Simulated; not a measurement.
Input and output of a self-consistent single point for NiO (R3m, 4 atoms in the cell) (unnamed code).

Method of the run: PBEsol, PAW files made with PBE (plane waves; the unnamed code).

The change in words: lattice scaled by 0.98; basis.ecutwfc: 420 eV → 505 eV. Reference geometry:
```yaml
crystal:
  lattice:
    - [4.15910, 2.07955, 2.07955]
    - [2.07955, 4.15910, 2.07955]
    - [2.07955, 2.07955, 4.15910]
  atoms:
    - { symbol: Ni, position: [0.00347, 0.00347, 0.00347], spin: 2.0 }
    - { symbol: Ni, position: [0.50000, 0.50000, 0.50000], spin: -2.0 }
    - { symbol: O, position: [0.25000, 0.25000, 0.25000] }
    - { symbol: O, position: [0.75000, 0.75000, 0.75000] }
```
(The spins are starting values, not results.)

Reference input (self-consistent single point, DFT, PBEsol, plane waves, PAW files made with PBE): basis.ecutwfc = 420 eV; kpoints.mp_grid.grid = 8 8 8; hamiltonian.xc = pbesol; hamiltonian.pseudopotentials = {kind: paw} (the program's default PAW files); magnetization.spin_polarized = true; scf.occupations.method = fermi_dirac; scf.occupations.width = 0.01 eV. This run's input differs from it in these lines:

Unnamed-code input:
```diff
@@ -3,5 +3,5 @@
   lattice:
-    - [4.159100, 2.079550, 2.079550]
-    - [2.079550, 4.159100, 2.079550]
-    - [2.079550, 2.079550, 4.159100]
+    - [4.075918, 2.037959, 2.037959]
+    - [2.037959, 4.075918, 2.037959]
+    - [2.037959, 2.037959, 4.075918]
   atoms:
@@ -12,3 +12,3 @@
 basis:
-  ecutwfc: 420.0
+  ecutwfc: 505.0
 kpoints:
```

The program printed (abridged):

```
SCF iter   1: F=—  HF=-12726.965259 eV  |F-HF|=—  |Δ(HF+E_count)|=         —  Δρ=1.56e-1 (↑1.56e-1 ↓1.55e-1)  dr2=1.30e1  dr2_m=3.24e0  M=0.002 μB ∫|m|=2.091 μB  β_m=0.30  ethr=3.10e-3  ⟨swp⟩=4.7  Hψ=15329  notcnv=0
Mixer restart at iter 1: flushing history
all-band conjugate gradients solve this SCF's bands
preconditioner: auto → none
   [... lines left out ...]
SCF iter  11: F=—  HF=-12729.059646 eV  |F-HF|=—  |Δ(HF+E_count)|=   2.25e-7  Δρ=1.13e-5 (↑8.69e-6 ↓1.13e-5)  dr2=9.05e-8  dr2_m=1.15e-8  M=0.000 μB ∫|m|=2.825 μB  β_m=0.68  ethr=3.71e-9  ⟨swp⟩=2.4  Hψ=6319  notcnv=0  defer=440
SCF iter  12: F=-12729.059646 eV  HF=-12729.059646 eV  |F-HF|=8.37e-8  |Δ(HF+E_count)|=   1.09e-9  Δρ=1.32e-5 (↑1.32e-5 ↓1.10e-5)  dr2=9.32e-8  dr2_m=1.56e-8  M=0.000 μB ∫|m|=2.825 μB  ethr=1.89e-10  ⟨swp⟩=8.1  Hψ=20146  notcnv=0
SCF 1 converged in 12 iterations: F = -12729.059646 eV  dr2 = 9.32e-8
Magnetization: 0.0000 μB (24.0000 up, 24.0000 down)
Absolute magnetization: 2.8214 μB (∫|ρ↑−ρ↓|, with the PAW one-centre terms)
Spin contamination: 1.3682 ħ² per cell (⟨S²⟩ above its minimum at these occupations)
Per-site moments (μB) at R_I (Å): [(1.2644500500871747, 0.8291539730560209), (-1.2673422422050968, 0.8406580874999999), (-0.013329200274719934, 0.8406580874999999), (0.012878420486952018, 0.8291539730560209)]
Free energy (F): -12729.059646 eV
Internal energy: -12729.059646 eV  (E = F + TS)
E sigma→0 (E₀):  -12729.059646 eV
Fermi energy:    15.633247 eV
--- Forces (eV/Å), atoms counted from 1 ---
  atom   1  Ni    -0.33652176    -0.33652176    -0.33652176
  atom   2  Ni     0.17257422     0.17257422     0.17257422
  atom   3  O      0.07103641     0.07103641     0.07103641
  atom   4  O      0.09291227     0.09291227     0.09291227
--- Stress (GPa, compression-positive) ---
        8.100070      -0.459355      -0.459355
       -0.459355       8.100070      -0.459355
       -0.459355      -0.459355       8.100070
  P = ⅓ Tr σ = 8.1001 GPa (81.001 kbar)
  The stress holds the Pulay correction. Without it, at fixed plane waves, as pw.x and ABINIT print it: P = 8.0087 GPa
```

The run converged in 12 iterations. Against the reference run the free energy is nearly the same (within 1 meV/atom), which isn't the energy cost of the compression alone, since the higher cutoff also shifts the energy. The pressure goes from -5.65 to 8.10 GPa, the largest force goes from 0.488 to 0.583 eV/Å and the gap on the mesh goes from 0.748 to 0.763 eV.

The starting cell has typed, rounded lattice constants, without a prior relaxation at this level. Its lattice was rescaled by up to half a per cent. One atom was moved a little off its site on purpose. For this run, on top of that: lattice scaled by 0.98. The magnetic order is the one reached from the typed start; others were not searched systematically. The unnamed code's pressure includes its estimate of the finite-basis (Pulay) stress.
